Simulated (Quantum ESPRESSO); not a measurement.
Troubleshooting Quantum ESPRESSO: a failed run on HoZn (Pm-3m, 2 atoms in the cell). The aim is a self-consistent single point with DFT, LDA (PZ), plane waves, SSSP 1.1.2 efficiency (PBE) pseudopotentials.

Cell that was meant: a = 3.5963 Å, b = 3.5963 Å, c = 3.5963 Å, α = 90.00°, β = 90.00°, γ = 90.00°.

Part of the input:

```fortran
   occupations = 'smearing'
   smearing = 'gauss'
   degauss = 0.0099958
   nbnd = 19
   nspin = 2
   starting_magnetization(1) = 0.190
   input_dft = 'pz'
```

Output (repeated stretches shortened):

```
 %%%%%%%%%%%%%%%%%%%%%%%%%%%%%%%%%%%%%%%%%%%%%%%%%%%%%%%%%%%%%%%%%%%%%%%%%%%%%%
     Error in routine setup (1):
     too few bands
 %%%%%%%%%%%%%%%%%%%%%%%%%%%%%%%%%%%%%%%%%%%%%%%%%%%%%%%%%%%%%%%%%%%%%%%%%%%%%%

     stopping ...
```

Q: From the messages shown, name the fault and mend the input.

A: The fault is too few bands; here the program stops on it instead of giving results. To fix it, raise the band count or leave it to the default. The program stopped before any SCF iteration.

The sound input it was made from differs as follows (other fixes are possible):
```diff
-   nbnd = 19
```

With that input, the run converged in 21 iterations: free energy E − TS -17340.9773 eV; Fermi level (on the code's own zero) 12.57 eV; pressure -6.53 GPa; size of the cell's spin moment 3.47 μB; site moments (μB, in the program's spheres or projections) Ho 3.51, Zn -0.03 (DFT, LDA (PZ), plane waves, SSSP 1.1.2 efficiency (PBE) pseudopotentials).

On the sound input: the starting cell comes from a database of published, mostly measured structures (it also holds non-ambient and calculated ones), without a prior relaxation at this level. Its lattice was rescaled by a random factor within 2.5 % of one. With one magnetic atom in the cell only a parallel order is possible. With U or open f shells several self-consistent states can exist. The f electrons are in the valence without U or exact exchange, which can misplace them near the Fermi level. Spin-orbit terms, which matter for f shells, are left out. With a pressure of about -7 GPa the cell is away from its equilibrium volume at this level.
